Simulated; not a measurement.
Worked example: zone-centre phonon calculation of ZnGe3 (Pm-3m, 4 atoms in the cell).

Level of theory: LDA (PW92), PAW files made with PBE (plane waves).

```
ZnGe3
1.0
    4.22236     0.00000     0.00000
    0.00000     4.22236     0.00000
    0.00000     0.00000     4.22236
Zn Ge
1 3
Direct
  0.00000   0.00000   0.00000
  0.00000   0.50000   0.50000
  0.50000   0.00000   0.50000
  0.50000   0.50000   0.00000
```

Reference input (self-consistent single point, DFT, PBEsol, plane waves, PAW files made with PBE): basis.ecutwfc = 420 eV; kpoints.mp_grid.grid = 10 10 10; hamiltonian.xc = pbesol; hamiltonian.pseudopotentials = {kind: paw} (the program's default PAW files); scf.occupations.method = gaussian; scf.occupations.width = 0.136 eV. This run's input differs from it in these lines:

Input:
```diff
@@ -15,3 +15,3 @@
 hamiltonian:
-  xc: pbesol
+  xc: lda
   pseudopotentials: { paw: { folder: ./paw }, kind: paw }
@@ -19,6 +19,4 @@
   occupations: { method: gaussian, width: 0.136 }
-output:
-  forces: true
-  eigenvalues: true
-  stress: true
+phonons:
+  method: dfpt
```

Output, abridged:

```
SCF iter   1: F=—  HF=-15892.253958 eV  |F-HF|=—  |Δ(HF+E_count)|=         —  Δρ=1.74e-2  dr2=1.80e-1  ethr=3.10e-3  ⟨swp⟩=5.2  Hψ=28059  notcnv=0  defer=10
all-band conjugate gradients solve this SCF's bands
preconditioner: auto → Kerker (q_TF=auto, 2.581 Å⁻¹)
SCF iter   2: F=—  HF=-15892.199972 eV  |F-HF|=—  |Δ(HF+E_count)|=   5.40e-2  Δρ=8.40e-3  dr2=5.37e-2  ethr=3.34e-4  ⟨swp⟩=3.0  Hψ=15632  notcnv=0  defer=140
   [... lines left out ...]
SCF iter   9: F=—  HF=-15892.179852 eV  |F-HF|=—  |Δ(HF+E_count)|=   3.61e-9  Δρ=2.35e-6  dr2=7.22e-9  ethr=1.78e-10  ⟨swp⟩=2.2  Hψ=9296  notcnv=0  defer=236
SCF iter  10: F=—  HF=-15892.179852 eV  |F-HF|=—  |Δ(HF+E_count)|=   2.87e-9  Δρ=7.17e-7  dr2=4.96e-10  ethr=1.34e-11  ⟨swp⟩=2.0  Hψ=12745  notcnv=0  defer=236
SCF iter  11: F=—  HF=-15892.179852 eV  |F-HF|=—  |Δ(HF+E_count)|=  1.16e-10  Δρ=2.16e-7  dr2=4.97e-11  ethr=1.00e-12  ⟨swp⟩=2.2  Hψ=12080  notcnv=0  defer=236
SCF iter  12: F=-15892.179852 eV  HF=-15892.179852 eV  |F-HF|=0.00e0  |Δ(HF+E_count)|=  1.46e-11  Δρ=7.60e-8  dr2=3.03e-12  ethr=1.00e-12  ⟨swp⟩=8.9  Hψ=32872  notcnv=0
SCF 1 converged in 12 iterations: F = -15892.179852 eV  dr2 = 3.03e-12
DFPT response loops at Γ: preconditioner auto → Kerker (q_TF=auto, 2.581 Å⁻¹) (partly filled bands, converged f_vac=0.000) …
Free energy (F): -15892.179852 eV
Internal energy: -15892.165916 eV  (E = F + TS)
E sigma→0 (E₀):  -15892.172884 eV
Entropy (-TS):   -0.013936 eV (-3.484 meV/atom)
Fermi energy:    10.068243 eV
--- Phonons (Γ-DFPT): 3 representative perturbations + reference, on 216 of 1000 k-points (Σ response iterations 10) ---
  k mesh reduced under 8 symmetry operations, with k and −k counted as one. Each operation leaves every solved displacement unchanged or reverses it
  ASR residual: 6.821e-5 → 0.000e0 eV/Å²; symmetrization residual: 9.075e-6 eV/Å²
  ASR residual per site (eV/Å²): 6.82e-5 3.15e-5 3.15e-5 3.15e-5
  Γ frequencies (cm⁻¹): -72.09 -72.09 -72.09 -61.58 -61.58 -61.58 0.00 0.00 0.00 91.16 91.16 91.16
  non-analytic LO–TO correction: not included (Born effective charges unavailable; polar crystals: no LO–TO splitting at Γ)
```

The run converged in 12 iterations. 

Summary of the result:
| Property | Value |
|---|---|
| Free energy E − TS (on the zero of these files) | -15892.1799 eV |
| Fermi level (on the code's own zero) | 10.07 eV |
| Zone-centre frequencies (cm⁻¹; negative means imaginary) | -72, -72, -72, -62, -62, -62, 0, 0, 0, 91, 91, 91 |

The starting cell comes from a database of computed structures (which also holds hypothetical and non-ambient phases and stackings), without a prior relaxation at this level.

Cost on one core of a shared machine: roughly 4 min.
